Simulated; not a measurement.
## bcc Mo: the defect Sc_Mo

The numbers are results of PBE, PAW (plane waves to 420 eV), not measurements. Details: 54-site cell; 4×4×4 shifted k-points; start: the Mo site; not converged in cell size; the relaxation kept the symmetry of the starting site.

Neighbours after relaxation, in Å: of the Sc atom: Mo 2.79, Mo 2.79, Mo 2.79, Mo 2.79, Mo 2.79, Mo 2.79, Mo 2.79, Mo 2.79 (the shell may go on).

Formation energies E_f are those of the neutral cell. Chemical conditions: host crystal and elements as references (Δμ(Mo) = 0.00 eV, Δμ(Sc) = 0.00 eV; Sc taken from its element, since no compound that bounds it was computed at this level; only phases computed here count, gases as isolated molecules at 0 K). Reference phases: Mo: bcc Mo, Sc: hcp Sc.

```tsv
charge	moment (μB)	point group	largest move off a lattice site (Å)	E_f, host crystal and elements as references (eV)
0	not spin-polarised	Oh	0.05	0.05
```

Point groups are those of the whole cell at tolerances of 0.03 and 0.1 Å ("near" where only the looser one holds); none is given for unsettled states.

All states together cost about 6 core-minutes (a rough figure).
